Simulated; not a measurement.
Step 1 of the relaxation of Hf on the Ru site in hcp Ru, charge 0: positions (Å) and forces (eV/Å). The numbers are results of PBE, PAW (plane waves to 420 eV), not measurements. 4×4×4 shifted k-points, no spin polarisation. The relaxation began from host sites. No random moves were made, so the site's symmetry is held.

```
48
Lattice="8.1642 0.0000 0.0000 0.0000 9.4272 0.0000 0.0000 0.0000 8.5861" Properties=species:S:1:pos:R:3:forces:R:3 pbc="T T T"
Hf     0.0000     1.5707     1.0733    0.0000   -0.0413    0.0000
Ru     0.0000     3.1429     3.2198    0.0000    0.4852    0.8922
Ru     1.3607     0.7861     3.2198    0.3939   -0.2150    0.9055
Ru     1.3607     3.9275     1.0733    0.5851    0.6969    0.0000
Ru     0.0000     1.5707     5.3663    0.0000   -0.0099    0.0000
Ru     0.0000     3.1429     7.5128    0.0000    0.4852   -0.8922
Ru     1.3607     0.7861     7.5128    0.3939   -0.2150   -0.9055
Ru     1.3607     3.9275     5.3663    0.1951   -0.0682    0.0000
Ru     0.0000     6.2843     1.0733    0.0000    0.0263    0.0000
Ru     0.0000     7.8565     3.2198    0.0000    0.1456    0.0001
Ru     1.3607     5.4997     3.2198    0.0133    0.0346    0.0308
Ru     1.3607     8.6411     1.0733    0.2555   -0.8955    0.0000
Ru     0.0000     6.2843     5.3663    0.0000   -0.0095    0.0000
Ru     0.0000     7.8565     7.5128    0.0000    0.1456   -0.0001
Ru     1.3607     5.4997     7.5128    0.0133    0.0346   -0.0308
Ru     1.3607     8.6411     5.3663   -0.1164   -0.1050    0.0000
Ru     2.7214     1.5707     1.0733    0.9466    0.1309    0.0000
Ru     2.7214     3.1429     3.2198   -0.1220   -0.0447    0.0029
Ru     4.0821     0.7861     3.2198    0.0000   -0.0672    0.0052
Ru     4.0821     3.9275     1.0733    0.0000    0.1195    0.0000
Ru     2.7214     1.5707     5.3663    0.0155    0.1754    0.0000
Ru     2.7214     3.1429     7.5128   -0.1220   -0.0447   -0.0029
Ru     4.0821     0.7861     7.5128    0.0000   -0.0672   -0.0052
Ru     4.0821     3.9275     5.3663    0.0000    0.0191    0.0000
Ru     2.7214     6.2843     1.0733   -0.1080    0.0223    0.0000
Ru     2.7214     7.8565     3.2198    0.0523   -0.0251    0.0331
Ru     4.0821     5.4997     3.2198    0.0000   -0.0068    0.0347
Ru     4.0821     8.6411     1.0733    0.0000   -0.1177    0.0000
Ru     2.7214     6.2843     5.3663    0.0475   -0.0058    0.0000
Ru     2.7214     7.8565     7.5128    0.0523   -0.0251   -0.0331
Ru     4.0821     5.4997     7.5128    0.0000   -0.0068   -0.0347
Ru     4.0821     8.6411     5.3663    0.0000   -0.0016    0.0000
Ru     5.4428     1.5707     1.0733   -0.9466    0.1309    0.0000
Ru     5.4428     3.1429     3.2198    0.1220   -0.0447    0.0029
Ru     6.8035     0.7861     3.2198   -0.3939   -0.2150    0.9055
Ru     6.8035     3.9275     1.0733   -0.5851    0.6969    0.0000
Ru     5.4428     1.5707     5.3663   -0.0155    0.1754    0.0000
Ru     5.4428     3.1429     7.5128    0.1220   -0.0447   -0.0029
Ru     6.8035     0.7861     7.5128   -0.3939   -0.2150   -0.9055
Ru     6.8035     3.9275     5.3663   -0.1951   -0.0682    0.0000
Ru     5.4428     6.2843     1.0733    0.1080    0.0223    0.0000
Ru     5.4428     7.8565     3.2198   -0.0523   -0.0251    0.0331
Ru     6.8035     5.4997     3.2198   -0.0133    0.0346    0.0308
Ru     6.8035     8.6411     1.0733   -0.2555   -0.8955    0.0000
Ru     5.4428     6.2843     5.3663   -0.0475   -0.0058    0.0000
Ru     5.4428     7.8565     7.5128   -0.0523   -0.0251   -0.0331
Ru     6.8035     5.4997     7.5128   -0.0133    0.0346   -0.0308
Ru     6.8035     8.6411     5.3663    0.1164   -0.1050    0.0000
```

The cell's energy here lies 0.33 eV above the relaxed end, reached after 5 steps.
